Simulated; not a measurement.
Here is the system:

End structure of a constructed model of the (110) surface of bcc W, a layer of Rh in place of the second plane (bottom of the slab: a bare face, its two planes held):

```xyz
6
Lattice="2.7577 0.0000 0.0000 -0.9192 2.6000 0.0000 0.0000 0.0000 27.5000" Properties=species:S:1:pos:R:3 pbc="T T T"
W      0.9192     1.3000     8.2409
W      0.0000     0.0000    10.4926
W      0.9192     1.3000    12.7473
W      0.0000     0.0000    14.9755
Rh     0.9192     1.3000    17.1360
W      0.0000     0.0000    19.2433
```

Slab: 6 atoms, 11.0 Å thick at the start with caps and adatoms (thin: gaps and levels are the slab's own); k 14x14x1, smearing 0.1 eV, dipole-corrected; 2 atoms held, the rest relaxed; start symmetry kept, larger cells not searched; no spin, no spin-orbit, no U. In PBE it lies 0.18 eV a 1x1 cell over the lowest computed structure of the same composition (a layer of Rh in place of the third plane).

Problem. Predict the work function of the top face from PBE.

Solution. 5.16 eV
